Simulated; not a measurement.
## Na2Te: stress against strain

Na2Te (antifluorite, Fm-3m, 31.705 Å³/atom and stress up to 0.01 GPa in the relaxed cell) under an equal strain ε in the (111) plane with the normal axis free, as in a coherent film. PBEsol in a plane-wave DFT program (PAW, default set), 420 eV, 8×8×8 Γ-centred mesh, Fermi-Dirac smearing 0.05 eV; ions are relaxed, or left where forces stay under 0.02 eV/Å, within the symmetry of each cell. Stress is positive for a compressed cell.

Here s stands for strain and y for stress xx.

```csv
strain (%),stress xx (GPa)
-2.50,?
-1.25,0.53
-0.83,0.35
-0.42,0.18
0.00,0.01
0.42,-0.16
0.83,-0.32
1.25,-0.48
```

The 7 complete rows are fitted with a straight line, y against s. Means: s 0, y 0.016. About the means, the sum of products is -1.9614 and the sum of squares of s is 4.8556; the slope is their ratio. Least squares gives y = 0.016 - 0.4039·s. Residuals (row less fit): 0.009, -0.001, -0.006, -0.006, -0.006, -0.001, 0.009; standard error 0.007 (degrees of freedom: 5). The slope gives the biaxial elastic modulus of this plane = 40.4 ± 0.3 GPa (± standard error of the fit, which holds the terms cut off).

Q: Predict the withheld y at s = -2.50 from the fit, and compare with the calculation.

A: y = 0.016 - 0.4039 × (-2.50) = 1.026 GPa. The calculation gives 1.10 GPa, 0.074 GPa above the prediction (4.7 % of the range of y in the table). The row lies outside the fitted rows, so this is an extrapolation. From the scatter of the fitted rows alone, a prediction at this place has a standard error of 0.012 GPa, so the miss is 6.2 times that.

A polynomial of degree 2 through the 12 other runs of the series gives 1.10 there, so most of the miss is curvature that the fit leaves out. The start is a measured cell from the literature; how it stands against other phases or cation orders wasn't checked. Spin-orbit coupling is left out, which can shift these values for the heavy elements here. Rows are the converged runs of the series near zero and its far end, less any whose ions stayed unrelaxed beside relaxed ones; series whose fitted rows scatter by over a few per cent of the range, as at a crossing or softening among them, aren't shown in this form. Most that stay on the fit to the last digits aren't either.
